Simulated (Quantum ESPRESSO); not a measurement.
A self-consistent single point of a hypothetical stack of close-packed Ir monolayers (1 atom in the cell) with Quantum ESPRESSO. It is fcc Ir with half its sites emptied, which in this small supercell removes every second close-packed plane.

Method of the run: PBE, PseudoDojo standard norm-conserving (PBE) pseudopotentials (plane waves; Quantum ESPRESSO).

The change in words: 2 x 1 x 1 supercell, one Ir atom taken out, nothing relaxed; K_POINTS: automatic 15 15 15 0 0 0 → automatic 8 15 15 0 0 0. Reference geometry:
```yaml
crystal:
  lattice:
    - [0.00000, 1.91040, 1.91040]
    - [1.91040, 0.00000, 1.91040]
    - [1.91040, 1.91040, 0.00000]
  atoms:
    - { symbol: Ir, position: [0.00000, 0.00000, 0.00000] }
```

Reference input (self-consistent single point, DFT, PBE, plane waves, PseudoDojo standard norm-conserving (PBE) pseudopotentials): ecutwfc = 70 Ry; occupations = smearing; smearing = gaussian; degauss = 0.0073499 Ry; potentials = {Ir: Ir.upf}; K_POINTS = automatic 15 15 15 0 0 0; conv_thr = 1e-11 Ry; mixing_beta = 0.3. This run's input differs from it in these lines:

```diff
@@ -24,7 +24,7 @@
 ATOMIC_POSITIONS {angstrom}
-Ir    0.0000000000    0.0000000000    0.0000000000
+Ir    0.0000000000    1.9104000000    1.9104000000
 K_POINTS {automatic}
-15 15 15  0 0 0
+8 15 15  0 0 0
 CELL_PARAMETERS {angstrom}
-   0.0000000000     1.9104000000     1.9104000000
+   0.0000000000     3.8208000000     3.8208000000
    1.9104000000     0.0000000000     1.9104000000
```

Output, abridged:

```
     Self-consistent Calculation

     iteration #  1     ecut=    70.00 Ry     beta= 0.30

     Threshold (ethr) on eigenvalues was too large:
     Diagonalizing with lowered threshold

     total energy              =    -230.18030617 Ry
     estimated scf accuracy    <       0.01308290 Ry

     iteration #  2     ecut=    70.00 Ry     beta= 0.30

     total energy              =    -230.18006620 Ry
     estimated scf accuracy    <       0.00412830 Ry

     iteration #  3     ecut=    70.00 Ry     beta= 0.30

     total energy              =    -230.18013855 Ry
     estimated scf accuracy    <       0.00061692 Ry

   [... 6 blocks of this kind left out ...]

     iteration # 10     ecut=    70.00 Ry     beta= 0.30

     total energy              =    -230.18018585 Ry
     estimated scf accuracy    <          3.0E-10 Ry

     iteration # 11     ecut=    70.00 Ry     beta= 0.30
     End of self-consistent calculation

     Number of k-points >= 100: set verbosity='high' to print the bands.

     the Fermi energy is     9.6217 ev

!    total energy              =    -230.18018585 Ry
     estimated scf accuracy    <          2.0E-12 Ry
     smearing contrib. (-TS)   =      -0.00150888 Ry
     internal energy E=F+TS    =    -230.17867697 Ry

     convergence has been achieved in  11 iterations

     Forces acting on atoms (cartesian axes, Ry/au):

     atom    1 type  1   force =     0.00000000    0.00000000    0.00000000

     Total force =     0.000000     Total SCF correction =     0.000000

          total   stress  (Ry/bohr**3)                   (kbar)     P=     -171.72
  -0.00116735  -0.00052260  -0.00052260         -171.72      -76.88      -76.88
  -0.00052260  -0.00116735   0.00052260          -76.88     -171.72       76.88
  -0.00052260   0.00052260  -0.00116735          -76.88       76.88     -171.72

   JOB DONE.
```

The run converged in 11 iterations. Against the reference run (bulk fcc Ir) the free energy goes up by 1.88 eV/atom. This is the cost of separating the crystal into these unrelaxed layers, not the formation energy of an isolated vacancy.

The starting cell has typed, rounded lattice constants, without a prior relaxation at this level. Its lattice was rescaled by up to half a per cent. Spin polarisation is off.

Cost on one core of a shared machine: roughly 3 min.
